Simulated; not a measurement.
SiS2 (Ibam, No. 72)

All values below come from PBE-D3(BJ) (PAW).

Settings: plane-wave cutoff 500 eV, 10×10×10 k mesh, Fermi–Dirac smearing 0.05 eV, scalar-relativistic PAW data made under PBE.

Cell (relaxed at this level):

```cif
data_S8Si4
_chemical_formula_sum 'Si4 S8'
_space_group_name_H-M_alt 'Ibam'
_space_group_IT_number 72
_space_group_name_Hall '-I 2 2c'
_cell_length_a 5.40674
_cell_length_b 9.56470
_cell_length_c 5.52667
_cell_angle_alpha 90.000
_cell_angle_beta 90.000
_cell_angle_gamma 90.000
loop_
_atom_site_label
_atom_site_type_symbol
_atom_site_symmetry_multiplicity
_atom_site_Wyckoff_symbol
_atom_site_fract_x
_atom_site_fract_y
_atom_site_fract_z
_atom_site_occupancy
Si1 Si 4 a 0.00000 0.00000 0.25000 1
S1 S 8 j 0.21693 0.11930 0.00000 1
```
(The calculation used a cell of 6 atoms; values per cell refer to that cell.)

| Item | Value |
|---|---|
| band gap | 2.64 eV (on the SCF k mesh) |

The computed numbers hold no vibrational or temperature effects.

Computing time: around 5 core-minutes (rough).
